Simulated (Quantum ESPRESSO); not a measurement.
## A short convergence ladder for CdF2 (I4mm, 3 atoms in the cell)

```yaml
crystal:
  lattice:
    - [0.00000, 2.68691, 2.68691]
    - [2.68691, 0.00000, 2.68691]
    - [2.68691, 2.68691, 0.00000]
  atoms:
    - { symbol: Cd, position: [0.00930, 0.00930, 0.99070] }
    - { symbol: F, position: [0.25000, 0.25000, 0.25000] }
    - { symbol: F, position: [0.75000, 0.75000, 0.75000] }
```

Base method: PBEsol, GBRV 1.5 ultrasoft (PBESOL) pseudopotentials (plane waves; Quantum ESPRESSO).

Base settings: ecutwfc = 40 Ry; ecutrho = 200 Ry; occupations = smearing; smearing = fd; degauss = 0.00147 Ry; potentials = {Cd: cd_pbesol_v1.uspp.F.UPF, F: f_pbesol_v1.4.uspp.F.UPF}; K_POINTS = automatic 8 8 8 0 0 0; conv_thr = 1e-09 Ry.

**The width of Fermi-Dirac smearing**

The mesh stays at the base's, so the ladder's end is converged at best in this setting alone.

Only quantities that move along the ladder and can be compared are tabulated.

| degauss | free energy less the last step's (meV/atom) | pressure (GPa) |
|---|---|---|
| 0.073499 Ry | -96.07 | 3.91 |
| 0.036749 Ry | -4.42 | 0.93 |
| 0.0147 Ry | -0.01 | 0.70 |
| 0.0073499 Ry | 0.00 | 0.70 |

Widest degauss that holds the pressure within 0.5 GPa of the last step, with all finer ones: 0.036749 Ry; the step before is off by 3.2 GPa.

Widest degauss that holds the free energy within 0.5 meV/atom of the last step, with all finer ones: 0.0147 Ry; the step before is off by 4.4 meV/atom.

On the base run: the starting cell has typed, rounded lattice constants, without a prior relaxation at this level. Its lattice was rescaled by up to half a per cent. One atom was moved a little off its site on purpose.
